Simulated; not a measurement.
```yaml
crystal:
  lattice:
    - [3.21633, 0.00000, 0.00000]
    - [0.00000, 3.21633, 0.00000]
    - [0.00000, 0.00000, 30.48456]
  atoms:
    - { symbol: Ga, position: [0.00000, 0.00000, 0.00394] }
    - { symbol: N, position: [0.50000, 0.00000, 0.04133] }
    - { symbol: Ga, position: [0.50000, 0.50000, 0.07863] }
    - { symbol: N, position: [0.00000, 0.50000, 0.11594] }
    - { symbol: Ga, position: [0.00000, 0.00000, 0.15323] }
    - { symbol: N, position: [0.50000, 0.00000, 0.19054] }
    - { symbol: Ga, position: [0.50000, 0.50000, 0.22784] }
    - { symbol: N, position: [0.00000, 0.50000, 0.26513] }
    - { symbol: Ga, position: [0.00000, 0.00000, 0.30244] }
    - { symbol: N, position: [0.50000, 0.00000, 0.33974] }
    - { symbol: Ga, position: [0.50000, 0.50000, 0.37713] }
    - { symbol: N, position: [0.00000, 0.50000, 0.41401] }
    - { symbol: In, position: [0.00000, 0.00000, 0.46048] }
    - { symbol: N, position: [0.50000, 0.00000, 0.50646] }
    - { symbol: In, position: [0.50000, 0.50000, 0.55245] }
    - { symbol: N, position: [0.00000, 0.50000, 0.59849] }
    - { symbol: In, position: [0.00000, 0.00000, 0.64451] }
    - { symbol: N, position: [0.50000, 0.00000, 0.69054] }
    - { symbol: In, position: [0.50000, 0.50000, 0.73656] }
    - { symbol: N, position: [0.00000, 0.50000, 0.78258] }
    - { symbol: In, position: [0.00000, 0.00000, 0.82862] }
    - { symbol: N, position: [0.50000, 0.00000, 0.87461] }
    - { symbol: In, position: [0.50000, 0.50000, 0.92060] }
    - { symbol: N, position: [0.00000, 0.50000, 0.96706] }
```

Level of theory: PBE (plane waves to 420 eV, PAW). Spin–orbit coupling is left out; PBE gaps are too small against experiment. Its k-point mesh 10×10×1, Fermi–Dirac width 0.01 eV.

This cell holds two materials in layers. Name them, and give its gap.

A (001) superlattice of 6 double layers of GaN and 6 of InN (both in the zinc blende type), in-plane lattice that of GaN; the cell holds Ga6N12In6 (GaN and InN held in this type, which need not be the stable form).
The strain of bulk InN held on this lattice, in plane and along the normal is -9.91 %, then +11.13 % and the PBE gap of the superlattice over the mesh and listed points off it is under 0.05 eV, a closing that PBE's small gaps can cause.
